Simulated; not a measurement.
Spinel ZnAl2O4, treated with PBEsol (plane waves, PAW).

Run with plane-wave cutoff 520 eV, 6×6×6 k mesh, scalar-relativistic PAW data made under PBE.

Computed at the level's own relaxed cell.

Hill averages of the elastic tensor: K = 202.1 GPa, G = 103.6 GPa. Volume 9.458 Å³/atom, mean atomic mass 26.196 u.

Work out the density, the sound velocities of a polycrystal and the elastic Debye temperature at this level.

ρ = 1.66054 × 26.196/9.458 = 4.599 g/cm³. v_l = √[(K + 4G/3)/ρ] = 8.601 km/s and v_t = √(G/ρ) = 4.746 km/s. The mean follows from 3/v_m³ = 1/v_l³ + 2/v_t³: v_m = 5.289 km/s. Θ_D = (ħ/k_B) v_m (6π²/V)^(1/3) = 76.38 K Å s/km × 5.289 × 1.8431 Å⁻¹ = 745 K, counting all atoms of the cell.

The program is an electronic-structure code.
